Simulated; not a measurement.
Start of a relaxation of (SrO)7/(BaO)7 rock salt (110) superlattice on SrO:

```
CELL_PARAMETERS angstrom
      3.67359     0.00000     0.00000
      0.00000     5.19525     0.00000
      0.00000     0.00000    27.43857
ATOMIC_POSITIONS crystal
  Sr 0.00000 0.00000 0.00000
  O  0.00000 0.50000 0.00000
  Sr 0.50000 0.50000 0.06694
  O  0.50000 0.00000 0.06694
  Sr 0.00000 0.00000 0.13388
  O  0.00000 0.50000 0.13388
  Sr 0.50000 0.50000 0.20083
  O  0.50000 0.00000 0.20083
  Sr 0.00000 0.00000 0.26777
  O  0.00000 0.50000 0.26777
  Sr 0.50000 0.50000 0.33471
  O  0.50000 0.00000 0.33471
  Sr 0.00000 0.00000 0.40165
  O  0.00000 0.50000 0.40165
  Ba 0.50000 0.50000 0.47308
  O  0.50000 0.00000 0.47308
  Ba 0.00000 0.00000 0.54900
  O  0.00000 0.50000 0.54900
  Ba 0.50000 0.50000 0.62491
  O  0.50000 0.00000 0.62491
  Ba 0.00000 0.00000 0.70083
  O  0.00000 0.50000 0.70083
  Ba 0.50000 0.50000 0.77674
  O  0.50000 0.00000 0.77674
  Ba 0.00000 0.00000 0.85266
  O  0.00000 0.50000 0.85266
  Ba 0.50000 0.50000 0.92857
  O  0.50000 0.00000 0.92857
```

All values below come from PBE (plane waves to 420 eV, PAW). Spin–orbit coupling is left out. Its k-point mesh 7×5×1, Fermi–Dirac width 0.01 eV.

Held fixed: cell quantities a, b, angles; free forces relaxed under 0.02 eV/Å.

Q: What does it relax into, and how much energy is released?

A: The energy falls by 0.068 eV, and the end has space group Pmmm, which the start had and the run cannot lower.

```
CELL_PARAMETERS angstrom
      3.67359     0.00000     0.00000
      0.00000     5.19525     0.00000
      0.00000     0.00000    27.52824
ATOMIC_POSITIONS crystal
  Sr 0.00000 0.00000 0.00054
  O  0.00000 0.50000 0.00185
  Sr 0.50000 0.50000 0.06746
  O  0.50000 0.00000 0.06692
  Sr 0.00000 0.00000 0.13411
  O  0.00000 0.50000 0.13434
  Sr 0.50000 0.50000 0.20083
  O  0.50000 0.00000 0.20083
  Sr 0.00000 0.00000 0.26755
  O  0.00000 0.50000 0.26732
  Sr 0.50000 0.50000 0.33419
  O  0.50000 0.00000 0.33474
  Sr 0.00000 0.00000 0.40111
  O  0.00000 0.50000 0.39980
  Ba 0.50000 0.50000 0.47262
  O  0.50000 0.00000 0.46919
  Ba 0.00000 0.00000 0.54817
  O  0.00000 0.50000 0.55034
  Ba 0.50000 0.50000 0.62478
  O  0.50000 0.00000 0.62365
  Ba 0.00000 0.00000 0.70083
  O  0.00000 0.50000 0.70083
  Ba 0.50000 0.50000 0.77687
  O  0.50000 0.00000 0.77801
  Ba 0.00000 0.00000 0.85348
  O  0.00000 0.50000 0.85132
  Ba 0.50000 0.50000 0.92904
  O  0.50000 0.00000 0.93246
```
